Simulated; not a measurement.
Structures of equal composition on the (111)B surface of zinc-blende GaP (P plane on top): 2x2 Si adatom at H3; 2x2 Si adatom at T4. The slabs share one bottom face, and each structure is named by its start. These are constructed structures in small cells; real faces may alloy, dewet or reconstruct in larger ones, and not all known structures of the face are among them. Slabs of about 13 Å with all that they carry, Fermi-Dirac smearing of 0.025 eV. Bottom of the slabs: H caps on three of the four Ga sites of each 2x2 cell, the fourth left bare. Relaxed from the named starts with such symmetry as they have, on meshes of like density; energies extrapolated to zero smearing; no spin-orbit coupling, no U. Spin-polarised runs, if any, are marked in brackets, and their order is one that fits the cell; the others ran without spin. Where a second, spin-polarised start was run, the lower counts.

Host crystal: zinc-blende GaP, with a band gap (PBE, scalar-relativistic without spin-orbit coupling).

All values below come from PBE (plane waves to 420 eV, PAW).

Task: Rank these by energy per 1x1 cell (lowest first), as PBE gives it.

Result: 2x2 Si adatom at T4 (0.000 eV [spin, 1.0 μB a cell], gap 0.33 eV on the mesh), 2x2 Si adatom at H3 (0.035 eV [spin, 0.5 μB a cell], no gap over 0.04 eV on the mesh)
